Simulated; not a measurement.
Subject: the formation energy of Ni_Al in Al (fcc, Fm-3m). Reaction: 63 Al (fcc) + Ni (fcc) → cell A.

Cell A: a supercell of 64 sites of Al (fcc, Fm-3m) with Ni on an Al site (12 Al at 2.79 Å); spin state with PBE: no moments, k-point mesh 4×4×4.
```yaml
crystal:
  lattice:
    - [11.42999, 0.00000, 0.00000]
    - [5.71499, 9.89866, 0.00000]
    - [5.71499, 3.29955, 9.33255]
  atoms:
    - { symbol: Al, position: [0.00000, 0.00000, 0.00000] }
    - { symbol: Al, position: [0.00000, 0.00000, 0.25058] }
    - { symbol: Al, position: [0.00000, 0.00000, 0.50000] }
    - { symbol: Al, position: [0.00000, 0.00000, 0.74942] }
    - { symbol: Al, position: [0.00000, 0.25058, 0.00000] }
    - { symbol: Al, position: [0.99859, 0.25082, 0.25082] }
    - { symbol: Al, position: [0.99859, 0.25082, 0.49978] }
    - { symbol: Al, position: [0.00000, 0.25058, 0.74942] }
    - { symbol: Al, position: [0.00000, 0.50000, 0.00000] }
    - { symbol: Al, position: [0.99859, 0.49978, 0.25082] }
    - { symbol: Al, position: [0.00000, 0.50000, 0.50000] }
    - { symbol: Al, position: [0.00141, 0.50022, 0.74918] }
    - { symbol: Al, position: [0.00000, 0.74942, 0.00000] }
    - { symbol: Al, position: [0.00000, 0.74942, 0.25058] }
    - { symbol: Al, position: [0.00141, 0.74918, 0.50022] }
    - { symbol: Al, position: [0.00141, 0.74918, 0.74918] }
    - { symbol: Al, position: [0.25058, 0.00000, 0.00000] }
    - { symbol: Al, position: [0.25082, 0.99859, 0.25082] }
    - { symbol: Al, position: [0.25082, 0.99859, 0.49978] }
    - { symbol: Al, position: [0.25058, 0.00000, 0.74942] }
    - { symbol: Al, position: [0.25082, 0.25082, 0.99859] }
    - { symbol: Al, position: [0.25000, 0.25000, 0.25000] }
    - { symbol: Al, position: [0.25082, 0.25082, 0.49978] }
    - { symbol: Al, position: [0.24933, 0.24933, 0.75067] }
    - { symbol: Al, position: [0.25082, 0.49978, 0.99859] }
    - { symbol: Al, position: [0.25082, 0.49978, 0.25082] }
    - { symbol: Al, position: [0.25584, 0.50000, 0.50000] }
    - { symbol: Al, position: [0.25584, 0.50000, 0.74416] }
    - { symbol: Al, position: [0.25058, 0.74942, 0.00000] }
    - { symbol: Al, position: [0.24933, 0.75067, 0.24933] }
    - { symbol: Al, position: [0.25584, 0.74416, 0.50000] }
    - { symbol: Al, position: [0.24933, 0.75067, 0.75067] }
    - { symbol: Al, position: [0.50000, 0.00000, 0.00000] }
    - { symbol: Al, position: [0.49978, 0.99859, 0.25082] }
    - { symbol: Al, position: [0.50000, 0.00000, 0.50000] }
    - { symbol: Al, position: [0.50022, 0.00141, 0.74918] }
    - { symbol: Al, position: [0.49978, 0.25082, 0.99859] }
    - { symbol: Al, position: [0.49978, 0.25082, 0.25082] }
    - { symbol: Al, position: [0.50000, 0.25584, 0.50000] }
    - { symbol: Al, position: [0.50000, 0.25584, 0.74416] }
    - { symbol: Al, position: [0.50000, 0.50000, 0.00000] }
    - { symbol: Al, position: [0.50000, 0.50000, 0.25584] }
    - { symbol: Ni, position: [0.50000, 0.50000, 0.50000] }
    - { symbol: Al, position: [0.50000, 0.50000, 0.74416] }
    - { symbol: Al, position: [0.50022, 0.74918, 0.00141] }
    - { symbol: Al, position: [0.50000, 0.74416, 0.25584] }
    - { symbol: Al, position: [0.50000, 0.74416, 0.50000] }
    - { symbol: Al, position: [0.50022, 0.74918, 0.74918] }
    - { symbol: Al, position: [0.74942, 0.00000, 0.00000] }
    - { symbol: Al, position: [0.74942, 0.00000, 0.25058] }
    - { symbol: Al, position: [0.74918, 0.00141, 0.50022] }
    - { symbol: Al, position: [0.74918, 0.00141, 0.74918] }
    - { symbol: Al, position: [0.74942, 0.25058, 0.00000] }
    - { symbol: Al, position: [0.75067, 0.24933, 0.24933] }
    - { symbol: Al, position: [0.74416, 0.25584, 0.50000] }
    - { symbol: Al, position: [0.75067, 0.24933, 0.75067] }
    - { symbol: Al, position: [0.74918, 0.50022, 0.00141] }
    - { symbol: Al, position: [0.74416, 0.50000, 0.25584] }
    - { symbol: Al, position: [0.74416, 0.50000, 0.50000] }
    - { symbol: Al, position: [0.74918, 0.50022, 0.74918] }
    - { symbol: Al, position: [0.74918, 0.74918, 0.00141] }
    - { symbol: Al, position: [0.75067, 0.75067, 0.24933] }
    - { symbol: Al, position: [0.74918, 0.74918, 0.50022] }
    - { symbol: Al, position: [0.75000, 0.75000, 0.75000] }
```

Reference: Al (fcc, Fm-3m), 64 atoms in the cell, the relaxed perfect crystal repeated, atoms not moved again, k-point mesh 4×4×4 on the run's own vectors.

Reference: Ni (fcc, Fm-3m), 1 atom in the cell; spin state with PBE: net moment 0.6 μB a cell, k-point mesh 30×30×30 on the run's own vectors. Conventional cell: a = 3.521 Å, b = 3.521 Å, c = 3.521 Å, α = 90.00°, β = 90.00°, γ = 90.00°.

All numbers come from an electronic-structure code, plane waves with PAW, the program's default PAW set, cutoff 500 eV. The structures are at rest with PBE, within the held lattices; other levels are single points on them. Neutral cells; Fermi-Dirac smearing of at most 0.10 eV in the solids, energies taken to zero width. The lattices are those relaxed with PBE, so at other levels the solids can be strained. Larger cells are relaxed from a start prepared with the learned potential CHGNet, on a coarser mesh till forces fall under 0.03 eV/Å, which some starts already meet. A dispersion term (D3(BJ), or D4 for r2SCAN) was computed beside these levels and is taken off wherever the name lacks it. Nuclei at rest; no vibrational terms. Cells are local rest points, mostly with their start's symmetry. No search over spin orders was made beyond those shown. No correction for cell size. Mesh and cell size may move defect energies by 0.1 eV or more. Cell A has symmetry Fm-3m within 0.02 Å and got no random move, so less symmetric positions, which may lie lower, weren't tried.

### Question
Estimate the value that r2SCAN returns for this input.

### Answer
-0.54 eV, for 63 Al (fcc) + Ni (fcc) → cell A.
